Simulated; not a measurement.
MgO₂H₂ (P-3m1, No. 164) was calculated with PBE-D3(BJ) (PAW).

Run with plane-wave cutoff 520 eV, 12×12×8 k mesh (along the axes of the cell as run), Fermi–Dirac smearing 0.01 eV, scalar-relativistic PAW data made under PBE.

Computed at the level's own relaxed cell.

```
MgH2O2
1.0
    1.57938    -2.73556     0.00000
    1.57938     2.73556     0.00000
    0.00000     0.00000     4.60994
Mg H O
1 2 2
Direct
  0.00000   0.00000   0.00000
  0.33333   0.66667   0.43592
  0.66667   0.33333   0.56408
  0.33333   0.66667   0.22579
  0.66667   0.33333   0.77421
```

Task: List the 11 lowest band energies at Γ above −25 eV (eV, relative to the valence band maximum), grouping those that round alike.

Result: At Γ: -18.28, -16.93, -6.85, -3.19, -0.72 (×2), 0.00 (×2), 4.51, 8.31, 12.86.
